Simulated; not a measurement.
Base system: TiTe₂ in the CdI2 type structure (space group P-3m1, No. 164; a = 3.784 Å, c = 6.602 Å; layered, stacked along the Cartesian z axis).

Structures relaxed with Kohn–Sham DFT with the r2SCAN+rVV10 functional, run with PAW and 500 eV plane waves, without spin-orbit coupling.

Base:

Simulated powder pattern, Cu Kα1, λ = 1.54056 Å (kinematic, ideal powder, no thermal factors, no anomalous dispersion; the 14 strongest lines at most, above 2 %, up to 2θ = 90°):

```json
[
 {"2θ (°)": "26.99", "I/Imax (%)": "18", "hkl": "(002)"},
 {"2θ (°)": "27.19", "I/Imax (%)": "7.8", "hkl": "(100)"},
 {"2θ (°)": "30.43", "I/Imax (%)": "100", "hkl": "(011)"},
 {"2θ (°)": "38.69", "I/Imax (%)": "31", "hkl": "(102)"},
 {"2θ (°)": "48.05", "I/Imax (%)": "25", "hkl": "(110)"},
 {"2θ (°)": "49.88", "I/Imax (%)": "23", "hkl": "(103)"},
 {"2θ (°)": "55.97", "I/Imax (%)": "15", "hkl": "(112)"},
 {"2θ (°)": "57.94", "I/Imax (%)": "16", "hkl": "(201)"},
 {"2θ (°)": "63.32", "I/Imax (%)": "7.0", "hkl": "(022)"},
 {"2θ (°)": "71.76", "I/Imax (%)": "7.8", "hkl": "(023)"},
 {"2θ (°)": "76.54", "I/Imax (%)": "12", "hkl": "(114)"},
 {"2θ (°)": "77.95", "I/Imax (%)": "6.6", "hkl": "(015)"},
 {"2θ (°)": "78.51", "I/Imax (%)": "13", "hkl": "(121)"},
 {"2θ (°)": "83.25", "I/Imax (%)": "6.4", "hkl": "(212)"}
]
```

The change: Ge takes the place of Te on all its sites, then cell and atoms are relaxed.

How do the reflections move or split?


Simulated powder pattern, Cu Kα1, λ = 1.54056 Å (kinematic, ideal powder, no thermal factors, no anomalous dispersion; the 14 strongest lines at most, above 2 %, up to 2θ = 90°):

| 2θ (°) | I/Imax (%) | hkl |
|---|---|---|
| 13.69 | 3.3 | (001) |
| 27.59 | 3.1 | (002) |
| 34.81 | 2.4 | (100) |
| 37.57 | 100 | (011) |
| 41.91 | 23 | (003) |
| 44.98 | 57 | (102) |
| 55.58 | 2.1 | (013) |
| 62.41 | 21 | (110) |
| 68.51 | 16 | (014) |
| 75.18 | 12 | (201) |
| 78.03 | 21 | (113) |
| 80.18 | 9.8 | (022) |
| 83.66 | 8.3 | (105) |

The indices refer to each structure's own conventional cell; one index is shown for lines that coincide.

Stability against distortions was not tested. As relaxed here, TiGe2 is a hypothetical phase, not in the database extracts checked. The final runs are not spin-polarised. TiGe2 changed shape or symmetry markedly on relaxing and may have left the parent's structure type.
